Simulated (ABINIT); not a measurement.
ABINIT run on Ag2O (Pn-3m, 6 atoms in the cell): self-consistent single point.

Level of theory: PBE, PAW (JTH v2.0 PBE PAW) (plane waves; ABINIT 10.0.3).

```
CELL_PARAMETERS angstrom
      4.75399     0.00000     0.00000
      0.00000     4.75399     0.00000
      0.00000     0.00000     4.75399
ATOMIC_POSITIONS crystal
  Ag 0.25000 0.25000 0.75000
  Ag 0.25000 0.75000 0.25000
  Ag 0.75000 0.75000 0.75000
  Ag 0.75000 0.25000 0.25000
  O  0.00000 0.00000 0.00000
  O  0.50000 0.50000 0.50000
```

Reference input (self-consistent single point, DFT, PBE, plane waves, PAW (JTH v2.0 PBE PAW)): pseudos = [Ag.GGA_PBE-JTH.xml, O.GGA_PBE-JTH.xml]; ecut = 48 Ry; pawecutdg = 96 Ry; pawxcdev = 0; ixc = 11; occopt = 6; tsmear = 0.05 eV; ngkpt = 5 5 5; nshiftk = 1; shiftk = 0 0 0; potentials = JTH v2.0 PBE PAW; nband = 36. This run's input differs from it in these lines:

```diff
@@ -19,4 +19,4 @@
          0.5000000000    0.5000000000    0.5000000000
-ecut 48 Ry
-pawecutdg 96 Ry
+ecut 24 Ry
+pawecutdg 48 Ry
 pawovlp -1
```

Output, abridged:

```
--- !BeginCycle
solver: {iscf: 17, nstep: 50, nline: 4, wfoptalg: 10, }
tolerances: {tolvrs: 1.00E-11, }
...

     iter   Etot(hartree)      deltaE(h)  residm     nres2
 ETOT  1  -184.99884256050    -1.850E+02 6.721E-02 1.327E+01
 ETOT  2  -185.01312326894    -1.428E-02 2.286E-03 1.197E+01
 ETOT  3  -184.94949731375     6.363E-02 3.160E-03 4.743E-01
 ETOT  4  -184.94909157369     4.057E-04 3.055E-04 1.773E-02
 ETOT  5  -184.94900146523     9.011E-05 8.936E-05 2.621E-03
   [... 5 lines left out ...]
 ETOT 11  -184.94900588452     1.850E-10 3.875E-06 3.238E-10
 ETOT 12  -184.94900588452    -1.137E-12 1.294E-05 8.608E-11
 ETOT 13  -184.94900588452     7.390E-13 1.229E-06 5.824E-11
 ETOT 14  -184.94900588452    -2.274E-13 4.142E-06 6.049E-12
 At SCF step   14       nres2   =  6.05E-12 < tolvrs=  1.00E-11 =>converged.

 Cartesian components of stress tensor (hartree/bohr^3)
  sigma(1 1)=  4.88003242E-04  sigma(3 2)=  0.00000000E+00
  sigma(2 2)=  4.88003242E-04  sigma(3 1)=  0.00000000E+00
  sigma(3 3)=  4.88003242E-04  sigma(2 1)=  0.00000000E+00

 ----iterations are completed or convergence reached----

 reduced coordinates (array xred) for    6 atoms
       0.250000000000      0.250000000000      0.750000000000
       0.250000000000      0.750000000000      0.250000000000
       0.750000000000      0.750000000000      0.750000000000
       0.750000000000      0.250000000000      0.250000000000
       0.000000000000      0.000000000000      0.000000000000
       0.500000000000      0.500000000000      0.500000000000
 cartesian forces (eV/Angstrom) at end:
   [... lines left out ...]
 Fermi (or HOMO) energy (hartree) =   0.05945   Average Vxc (hartree)=  -0.38454
 Fermi (or HOMO) energy (eV) =   1.61780   Average Vxc (eV)= -10.46375
   [... lines left out ...]
'-kT*entropy'       : -7.24498960503702E-06
total_energy        : -1.84949007341214E+02
total_energy_eV     : -5.03271843328774E+03
...

-Cartesian components of stress tensor (GPa)         [Pressure= -1.4358E+01 GPa]
- sigma(1 1)=  1.43575486E+01  sigma(3 2)=  0.00000000E+00
- sigma(2 2)=  1.43575486E+01  sigma(3 1)=  0.00000000E+00
- sigma(3 3)=  1.43575486E+01  sigma(2 1)=  0.00000000E+00

 Calculation completed.
```

The run converged in 14 iterations. Against the reference run the free energy goes up by 444 meV/atom and the pressure goes from 2.86 to -14.36 GPa.

The starting cell comes from a database of computed structures (which also holds hypothetical and non-ambient phases and stackings), without a prior relaxation at this level. At the lowered cutoff the pressure carries the error of an incomplete plane-wave basis. The run gives no clean gap (levels at the Fermi energy touch, overlap or are partly filled at this smearing), which alone does not show that the compound is a metal.

Cost on one core of a shared machine: roughly 50 s.
